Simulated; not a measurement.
Consider the following.

```yaml
crystal:
  lattice:
    - [4.63876, 0.00000, 0.00000]
    - [0.00000, 6.56020, 0.00000]
    - [2.31938, 3.28010, 2.32488]
  atoms:
    - { symbol: Te, position: [0.00000, 0.00000, 0.00000] }
    - { symbol: Pb, position: [0.00000, 0.50000, 0.00000] }
```

No spin polarisation.

The values are results of PBE, PAW, 420 eV (no SOC), earlier PAW set, not measurements. Γ-centred 9×9×9 mesh, Fermi–Dirac width 0.05 eV.

**Question.** Predict the band gap, electron mass, smallest direct gap and gap character.

**Answer.** 
```json
{
 "band_gap": "0.82 eV",
 "electron_mass": "0.31 mₑ along k, 0.11 mₑ across (at L)",
 "smallest_direct_gap": "0.83 eV",
 "gap_character": "indirect, S → R"
}
```

With Pb and Te present, leaving out spin-orbit coupling can change the band edges. The cells carry an imposed strain or load. Masses are band curvatures over ±0.01 Å⁻¹ around the edge. Along k means along the line from Γ to the band edge. Stability against distortions was not tested. The cell was made from PbTe in the rock salt structure (space group Fm-3m, No. 225) by this change: biaxial strain −0.14 %, plane normal [110], relaxed out of plane.
